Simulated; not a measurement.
A periodic model of amorphous silicon nitride (Si45N60):

```xyz
105
Lattice="10.5305 0.0000 0.0000 0.0000 10.5305 0.0000 0.0000 0.0000 10.5305" Properties=species:S:1:pos:R:3 pbc="T T T"
Si     3.2510     2.5999     6.9251
Si     9.3847     2.0189     3.2738
Si     1.4934     2.9302     3.0996
Si     1.4290     6.1078     3.2576
Si     3.6577     4.6787     4.1323
Si     0.0840     9.3411     8.0330
Si     8.5901     2.8496     9.9423
Si     1.6471     4.7468     8.3611
Si     7.5589    10.4989     9.2328
Si     3.2620     0.7196     1.2870
Si     8.0006     2.6473     6.9636
Si    10.2886     1.1456     8.3230
Si     3.4893     8.4146     1.9775
Si     7.3975     0.3900     3.9692
Si     2.5909     8.8016     9.8696
Si     9.5081     7.3891     2.3759
Si     7.9296     5.7735    10.0800
Si     8.4970     8.3799     0.5078
Si     4.9922     8.9886     7.8952
Si     7.8516     5.2932     5.2335
Si    10.2060     3.1758     5.8812
Si     7.3429     8.1888     3.1698
Si     6.3432     6.1548     7.6289
Si     0.2154     6.9442     9.4295
Si     2.6150     5.9521     0.4685
Si     5.2121     4.7567     1.2722
Si     1.1386     6.1341     6.4293
Si     5.0331     9.1345     4.7255
Si     0.6915     2.0466     0.6016
Si     5.6721     6.1000     4.3224
Si     3.4156     3.0470     9.9724
Si    10.1986    10.1410     2.5166
Si     5.9558     3.2482     8.2514
Si     7.2881     3.5451     2.8989
Si     6.0519     9.7452     1.2424
Si     2.4393    10.4804     3.8772
Si     3.9663     5.1474     6.6244
Si     9.9390     4.4791     1.5852
Si     5.1647     7.2454    10.2393
Si     9.3015     5.5905     7.3088
Si     9.9177     7.6471     5.2364
Si     2.7831    10.3418     7.1237
Si     0.2606    10.2012     5.0888
Si     5.6627     0.6769     6.6462
Si     6.0075     1.9888     0.4339
N     10.4577     5.9805     2.3417
N      9.5900     1.8828     6.9016
N      6.5560     6.1247     5.9515
N      2.6930     9.6153     0.9450
N      2.6151     1.4356     2.8899
N      5.6312     7.5077     8.5338
N      3.3999     7.2185    10.1439
N      8.9606     3.5777     2.5872
N      0.9416     9.6684     3.5534
N      5.9342     7.7969     4.0174
N      5.2164     4.7745     7.7910
N      6.1448    10.5040     5.0897
N      7.0609     9.8366     2.6616
N      2.5567     5.8387     7.3259
N      6.1869     3.3370     1.5343
N     10.2454     2.2412     9.6775
N      4.1229     5.9942     5.1456
N      8.9703     8.0180     3.8877
N      0.8429     3.4932     1.5266
N      9.8836     8.8706     1.4407
N      7.8697     7.3059     1.7696
N      6.2479    10.2721     8.0359
N      9.2203    10.2911     8.6659
N      7.5499     1.4511    10.3672
N      7.8920     5.7882     8.3127
N      1.2316     5.5554     9.8944
N      3.6277     4.5112     0.4394
N      0.0206     6.7187     7.7393
N      5.0598     0.6677     1.0762
N      7.5990     2.0269     3.6874
N      9.1402     6.2577     5.7671
N      8.5742     3.8791     5.9151
N      8.8747     4.4341     0.1460
N      6.3322     2.2587     6.7728
N      5.0955     8.3096     1.1635
N      9.2824     0.2409     4.0591
N      0.9536     8.4774     9.3404
N      2.6192     3.3087     8.3988
N      3.5430     3.6585     5.6982
N     10.2782     9.0077     6.2718
N      1.9378     0.1557     5.5539
N      7.6930     3.2498     8.5380
N      2.4438     1.7804     0.1749
N      9.1592     7.0784    10.1278
N      0.3657     4.4516     6.9949
N      7.0559     5.0386     3.7731
N      7.2143     9.3449    10.4703
N      4.7379     5.2129     2.8981
N      2.0741     4.5086     3.5834
N      1.1500     0.2194     7.9686
N      0.9959     6.8316     4.8526
N      3.7566     9.3735     3.4939
N      4.3290     9.1513     6.3031
N      3.9672     1.1308     7.0226
N      5.0666     2.6116     9.6129
N      3.4492     9.4858     8.5740
N     10.2877     1.1789     1.8478
N      0.2494     2.6112     4.3468
N      2.4734     6.8943     2.0541
N      6.1546     5.8214     0.1157
```

Method: PBE, scalar-relativistic without spin-orbit coupling (plane waves to 420 eV, PAW).

The cell was made by melting and quenching with the CHGNet potential and then relaxed with DFT. N atoms were pushed apart under 1.9 Å during the dynamics, to hinder bonds among them. The hot cell started wider than the set density and was brought back towards it in steps. It is the lowest in DFT energy of 2 quenches. It is a model cell: composition and starting density were chosen by hand, and all elements were melted together. No dispersion term was used. Its density started from a set value of 3.05 and ended at 2.99 g/cm³. The simulated quench (nominally 300 K/ps over its main leg) is rapid and tends to freeze in more defects than a deposited or slowly cooled glass has. Values belong to this one cell and scatter from quench to quench. The volume was free in the relaxation, at fixed shape. Stress components on the final sampling reach 5.4 GPa.

Neighbours within Si-Si 2.60 Å, Si-N 2.14 Å, N-N 1.70 Å count as bonded. Two cations that share two anions don't count as bonded, nor two that share one unless they lie closer than Si-Si 2.38 Å.

Problem. Give the coordination numbers, mean bond lengths and angles.

Solution. 
```json
{
  "Mean coordination of Si by anions": "4.04 (1 with 3, 41 with 4, 3 with 5)",
  "Mean coordination of N": "3.03 (58 with 3, 2 with 4)",
  "Mean Si-N bond": "1.771 Å (spread 0.063 Å, 182 counted)",
  "Bond angle at Si": "mean 108.9°, spread 14.0°",
  "Bond angle at N": "mean 116.1°, spread 16.4°"
}
```

Problem. Which atoms depart from the most common coordination of their element?

Solution. Si1 has 3 (N99 1.64 Å, N84 1.65 Å, N83 1.75 Å); Si2 has 5 (N53 1.76 Å, N75 1.83 Å, N103 1.86 Å, N102 1.89 Å, N81 1.95 Å); Si30 has 5 (N55 1.74 Å, N62 1.76 Å, N91 1.83 Å, N48 1.85 Å, N93 1.92 Å); Si42 has 5 (N99 1.78 Å, N101 1.81 Å, N86 1.82 Å, N95 1.88 Å, N98 2.12 Å); N81 has 4 (Si14 1.89 Å, Si32 1.90 Å, Si43 1.91 Å, Si2 1.95 Å); N90 has 4 (Si21 1.83 Å, Si8 1.90 Å, Si27 1.94 Å, Si40 1.98 Å).

Problem. List the pairs of like atoms that count as bonded by the rules above.

Solution. There are none by these rules.
